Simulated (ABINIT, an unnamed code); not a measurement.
An unnamed-code input for a self-consistent single point of CaCo2Si2 (I4/mmm, 5 atoms in the cell) (DFT, LDA (PW92), plane waves, PAW files made with PBE):

Unnamed-code input:
```yaml
# Ca(CoSi)2
crystal:
  lattice:
    - [-1.93444900, 1.93444900, 4.93676900]
    - [1.93444900, -1.93444900, 4.93676900]
    - [1.93444900, 1.93444900, -4.93676900]
  atoms:
    - { symbol: Ca, position: [0.00000000, 0.00000000, 0.00000000] }
    - { symbol: Co, position: [0.25000000, 0.75000000, 0.50000000] }
    - { symbol: Co, position: [0.75000000, 0.25000000, 0.50000000] }
    - { symbol: Si, position: [0.63375000, 0.63375000, 0.00000000] }
    - { symbol: Si, position: [0.36625000, 0.36625000, 0.00000000] }
basis:
  ecutwfc: 420.0
kpoints:
  mp_grid: { grid: [8, 8, 8] }
hamiltonian:
  xc: lda
  pseudopotentials: { paw: { folder: ./paw }, kind: paw }
scf:
  occupations: { method: fermi_dirac, width: 0.1 }
output:
  forces: true
  eigenvalues: true
  stress: true
```

**Question.** Translate this input to ABINIT.

**Answer.** One input that does it (others would too):

```
# Ca(CoSi)2, PseudoDojo nc-sr-04 LDA standard
pp_dirpath "./"
pseudos "Ca.upf, Co.upf, Si.upf"
acell 5.6441008165 5.6441008165 5.6441008165 Angstrom
rprim
        -0.3427382081    0.3427382081    0.8746776786
         0.3427382081   -0.3427382081    0.8746776786
         0.3427382081    0.3427382081   -0.8746776786
natom 5
ntypat 3
znucl 20 27 14
typat 1 2 2 3 3
xred
         0.0000000000    0.0000000000    0.0000000000
         0.2500000000    0.7500000000    0.5000000000
         0.7500000000    0.2500000000    0.5000000000
         0.6337500000    0.6337500000    0.0000000000
         0.3662500000    0.3662500000    0.0000000000
ecut 48 Ha
ixc 7
occopt 3
tsmear 0.1 eV
nband 34
kptopt 1
ngkpt 8 8 8
nshiftk 1
shiftk 0 0 0
nstep 100
tolvrs 1.0e-10
prtwf 0
prtden 0
```

Basis settings and potentials, where a program has them, do not carry over. This input uses DFT, LDA (PW92), plane waves, norm-conserving pseudopotentials (PseudoDojo nc-sr-04 LDA standard). LDA parametrisations can differ slightly between programs.

The starting cell comes from a database of computed structures (which also holds hypothetical and non-ambient phases and stackings), without a prior relaxation at this level. Its lattice was rescaled by a random factor within 2.5 % of one.
